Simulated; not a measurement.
Input for TaSe2 alone, frozen as in the stack (TaSe2 trigonal-prismatic (1H)):

Input:
```yaml
crystal:
  lattice:
    - [3.510164251, 0.0, 0.0]
    - [-1.755082125, 3.039891413, 0.0]
    - [0.0, 0.0, 28.08]
  atoms:
    - { symbol: Se, position: [0.333333333, 0.666666667, 0.559215186] }
    - { symbol: Ta, position: [0.0, 0.0, 0.617889511] }
    - { symbol: Se, position: [0.333333333, 0.666666667, 0.677096251] }
  symmetry: { detect: true }
basis:
  ecutwfc: 500
  ecutrho_ratio: 4
  xc_grid: 4
kpoints:
  mp_grid: { grid: [15, 15, 1] }
hamiltonian:
  xc: r2scan
  dispersion: none
  pseudopotentials: { kind: paw }
scf:
  n_extra_bands: 15
  occupations: { method: fermi_dirac, width: 0.05 }
  convergence: { dr2_threshold: 0.000000001 }
output:
  eigenvalues: true
efield:
  axis: 3
  dipole_correction: true
```

Computed with r2SCAN (plane waves to 500 eV, PAW). No spin–orbit coupling; the runs are not spin-polarised. Its k-point mesh 15×15×1, Fermi–Dirac width 0.05 eV. A dipole correction is on.

### Question
What does the end of the output print (band table and long remarks left out, numbers rounded to eight decimals)?

### Answer
```
SCF converged after 13 iterations
an eigenvalue changed by more than its tolerance at an iteration that met the thresholds in force, so the SCF went on 2 times, its first undamped step at …
Free energy (F): -20903.296403 eV
Harris-Foulkes:  -20903.296403 eV  (|F-HF|=1.24e-10)
Internal energy: -20903.275744 eV  (E = F + TS)
E sigma→0 (E₀):  -20903.286074 eV
Entropy (-TS):   -0.020660 eV (-6.887 meV/atom)
Fermi energy:    -1.902947 eV
Dipole field:    D = -0.000948 V/Å  (p = -0.001569 e·Å, saw-weighted, corrected)
Work function:   Φ+ = 5.5790 eV   Φ− = 5.5524 eV
Levels:          The Fermi level and band energies are counted from a zero that moves with the ramp; work functions are not
--- Per-component energies (eV) ---
  E_band       = -1494.283150
  E_kinetic    = 603.273154
  E_local      = -59126.831667  (includes V_loc(G=0)·N_el)
  E_nonlocal   = -1176.740953
  E_hartree    = 29161.984307
  E_xc         = -400.891050
  E_vxc        = -433.276386  (∫ρ·V_xc dr)
  E_paw        = -12272.640393  (= ΣΔE_a)
  E_vpaw       = 293.693482  (= ΣTr[D̂ρ^β])
  E_aug_tail   = -0.000326  (compensation charges beyond the density's cutoff)
  E_vtau       = 21.630777  (kinetic-family band-sum trace: ∫τ·v_τ [+ j·A + Jᵃ·Aᵃ] dr)
  E_efield     = 0.000001  (sawtooth field / dipole correction)
  E_vefield    = -0.000091  (∫n·V_field dr)
  E_ewald      = 22312.857005
  E_core_change = -4.285821  (= ΣΔE_core)
  E_smearing   = -0.020660  (= −TS)
  E_closure    = 0.000000  (closes the sum)
  Σ components = -20903.296403   (vs F -20903.296403, Δ=0.00e0)
```

Cost: around 100 core-seconds (rough).
